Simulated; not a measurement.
The parent structure is ZrN in the rock salt structure (space group Fm-3m, No. 225; a = 4.553 Å).

The other end (x = 1) is YN in the rock salt structure (space group Fm-3m, No. 225): 14.32 Å³/atom, gap 0.07 eV.

All numbers come from PBEsol, PAW, 420 eV (spin-orbit coupling left out), earlier PAW set.

Before the change:

```
Item                Value
---------------  --------
Volume per atom  11.80 Å³
```

Now apply this change: a fraction x = 0.75 of the Zr sites is given to Y, ordered in a cell of 8 atoms (starting symmetry Pm-3m) and fully relaxed.

Starting cell:

```xyz
8
Lattice="-4.7840 0.0000 0.0000 0.0000 -4.7840 0.0000 0.0000 0.0000 4.7840" Properties=species:S:1:pos:R:3 pbc="T T T"
N      0.0000     0.0000     0.0000
N     -2.3920    -4.7840     2.3920
N     -4.7840    -2.3920     2.3920
N     -2.3920    -2.3920     0.0000
Y     -2.3920    -2.3920     2.3920
Y      0.0000    -2.3920     0.0000
Y     -2.3920     0.0000     0.0000
Zr     0.0000     0.0000     2.3920
```

Q: Estimate the effect on the mixing energy and volume per atom.

A: The mixing energy amounts to +0.01 eV/atom (to 0.01 eV only: unlike meshes or grids); the volume per atom increases by 1.736 Å³ (11.80 Å³ → 13.53 Å³).

Each cell is one ordered arrangement of few atoms, which overstates ordering effects compared with a random alloy. Stability against distortions was not tested. All final runs are without spin polarisation. An odd electron count without spin: Y3ZrN4 and ZrN. The zero or small gap of YN can change with the level of theory.
